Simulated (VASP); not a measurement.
# BP: stress against strain

BP (zinc blende, F-43m, 11.635 Å³/atom and stress up to 0.01 GPa in the relaxed cell, cube axes along x, y and z) under an equal strain ε along x and y, with z held. r2SCAN in VASP (plane waves, PAW), 600 eV, 12×12×12 Γ-centred mesh, Gaussian smearing 0.05 eV; ions are relaxed, or left where forces stay under 0.02 eV/Å, within the symmetry of each cell. Stress is positive for a compressed cell.

Here s stands for strain and y for stress xx.

```csv
strain (%),stress xx (GPa)
-1.50,6.99
-1.00,4.57
-0.50,2.25
0.00,0.01
0.50,-2.13
1.00,-4.19
1.50,-6.16
3.00,?
```

Fit y against s with a straight line, and predict the withheld value at s = 3.00.

Means: s 0, y 0.191. About the means, the sum of products is -30.675 and the sum of squares of s is 7.0000; the slope is their ratio. Least squares gives y = 0.191 - 4.3821·s. Residuals (row less fit): 0.226, -0.003, -0.132, -0.181, -0.130, 0.001, 0.222; standard error 0.183 (degrees of freedom: 5). The slope gives the elastic constants C11 + C12 = 438 ± 7 GPa (± standard error of the fit, which holds the terms cut off). At the withheld row, y = 0.191 - 4.3821 × 3.0 = -12.955 GPa. The calculation gives -11.60 GPa, 1.355 GPa above the prediction (7.3 % of the range of y in the table). The row lies outside the fitted rows, so this is an extrapolation. From the scatter of the fitted rows alone, a prediction at this place has a standard error of 0.285 GPa, so the miss is 4.8 times that.

A polynomial of degree 2 through the 12 other runs of the series gives -11.54 there, so most of the miss is curvature that the fit leaves out. Rows are the converged runs of the series near zero and its far end, less any whose ions stayed unrelaxed beside relaxed ones; series whose fitted rows scatter by over a few per cent of the range, as at a crossing or softening among them, aren't shown in this form. Most that stay on the fit to the last digits aren't either.
